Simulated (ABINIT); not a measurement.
A self-consistent single point of Li₃Ag (I4mm, 4 atoms in the cell) with ABINIT.

Computed with PBEsol, norm-conserving pseudopotentials (PseudoDojo nc-sr-04 PBEsol standard) (plane waves; ABINIT).

```yaml
crystal:
  lattice:
    - [-2.10280, 2.10280, 3.65758]
    - [2.10280, -2.10280, 3.65758]
    - [2.10280, 2.10280, -3.65758]
  atoms:
    - { symbol: Li, position: [0.25000, 0.75000, 0.50000] }
    - { symbol: Li, position: [0.75000, 0.25000, 0.50000] }
    - { symbol: Li, position: [0.50684, 0.50684, 0.00000] }
    - { symbol: Ag, position: [0.00000, 0.00000, 0.00000] }
```

Reference input (self-consistent single point, DFT, PBEsol, plane waves, norm-conserving pseudopotentials (PseudoDojo nc-sr-04 PBEsol standard)): pseudos = [Li.upf, Ag.upf]; ecut = 41 Ha; ixc = -116133; occopt = 7; tsmear = 0.00367493 Ha; ngkpt = 5 5 5; nshiftk = 1; shiftk = 0 0 0; potentials = PseudoDojo nc-sr-04 PBEsol standard; nband = 19; kptopt = 1; nstep = 80. This run's input differs from it in these lines:

```diff
@@ -21,3 +21,3 @@
 tsmear 0.00367493
-nband 19
+nband 14
 kptopt 1
```

Output (repeated stretches shortened):

```
--- !BeginCycle
solver: {iscf: 7, nstep: 80, nline: 4, wfoptalg: 0, }
tolerances: {tolvrs: 1.00E-11, }
...

     iter   Etot(hartree)      deltaE(h)  residm     vres2
 ETOT  1  -172.85290726714    -1.729E+02 1.155E-01 2.107E+04
 ETOT  2  -173.80278705144    -9.499E-01 2.466E-02 2.776E+04
 ETOT  3  -175.96740878379    -2.165E+00 1.181E-02 5.156E+03
 ETOT  4  -176.16284832810    -1.954E-01 5.408E-04 2.370E+03
 ETOT  5  -176.27123536234    -1.084E-01 1.098E-03 1.015E+03
   [... 71 lines left out ...]
 ETOT 77  -176.35591531293     5.117E-08 1.021E-07 3.799E-03
 ETOT 78  -176.35591539799    -8.506E-08 3.888E-08 2.719E-03
 ETOT 79  -176.35591535899     3.900E-08 9.004E-08 3.145E-03
 ETOT 80  -176.35591538168    -2.269E-08 3.401E-08 3.137E-03

 Cartesian components of stress tensor (hartree/bohr^3)
  sigma(1 1)= -2.21459231E-05  sigma(3 2)=  0.00000000E+00
  sigma(2 2)= -2.21459231E-05  sigma(3 1)=  0.00000000E+00
  sigma(3 3)= -5.57970028E-05  sigma(2 1)=  0.00000000E+00
 scprqt:  WARNING -
  nstep=   80 was not enough SCF cycles to converge;
  potential residual=  3.137E-03 exceeds tolvrs=  1.000E-11

 ----iterations are completed or convergence reached----

 reduced coordinates (array xred) for    4 atoms
       0.250000000000      0.750000000000      0.500000000000
       0.750000000000      0.250000000000      0.500000000000
   [... lines left out ...]
 Fermi (or HOMO) energy (hartree) =   0.27395   Average Vxc (hartree)=  -0.33079
 Fermi (or HOMO) energy (eV) =   7.45457   Average Vxc (eV)=  -9.00132
   [... lines left out ...]
 prteigrs : prtvol=0 or 1, do not print more k-points.

--- !EnergyTerms
kinetic             :  6.84097123345495E+01
hartree             :  6.05492021932340E+01
xc                  : -2.78880854151952E+01
Ewald energy        : -8.85357630768128E+01
psp_core            :  2.27506289043978E+00
local_psp           : -1.75588757819282E+02
non_local_psp       : -1.55772864886109E+01
internal            : -1.76355915381677E+02
'-kT*entropy'       : -1.33649092365132E-16
total_energy        : -1.76355915381677E+02
total_energy_eV     : -4.79888850943250E+03
band_energy         : -2.73215397584226E+01
...

-Cartesian components of stress tensor (GPa)         [Pressure=  9.8157E-01 GPa]
- sigma(1 1)= -6.51555443E-01  sigma(3 2)=  0.00000000E+00
- sigma(2 2)= -6.51555443E-01  sigma(3 1)=  0.00000000E+00
- sigma(3 3)= -1.64160422E+00  sigma(2 1)=  0.00000000E+00

 Calculation completed.
```

The run ended unconverged after 80 iterations. Its 14 bands just hold the 28 electrons, so every band is full at every k-point and the partial occupations that this metal needs can't form. The printed energy, Fermi level and stress are therefore not those of its ground state. Metals need some empty bands, as in the reference input.

The starting cell comes from a database of computed structures (which also holds hypothetical and non-ambient phases and stackings), without a prior relaxation at this level. Its lattice was rescaled by up to half a per cent. One atom was moved a little off its site on purpose.

Cost on one core of a shared machine: roughly 4 min.
